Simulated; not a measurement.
The structure below was relaxed with PBEsol, spin-orbit coupling left out.

Space group Pm-3m (No. 221); a = 3.1240 Å, b = 3.1240 Å, c = 3.1240 Å, α = 90.00°, β = 90.00°, γ = 90.00°

```json
[
 {"atom": "La", "site": "1a", "symmetry": "m-3m", "x": "0.0000", "y": "0.0000", "z": "0.0000"},
 {"atom": "N", "site": "1b", "symmetry": "m-3m", "x": "0.5000", "y": "0.5000", "z": "0.5000"}
]
```

Problem. Write out a cell with all atoms.

Solution. 
```
LaN
1.0
    3.12405     0.00000     0.00000
    0.00000     3.12405     0.00000
    0.00000     0.00000     3.12405
La N
1 1
Direct
  0.00000   0.00000   0.00000
  0.50000   0.50000   0.50000
```
This is the conventional cell.

A substituted structure can be a hypothetical phase: it was relaxed in the symmetry of its start and not tested for stability.
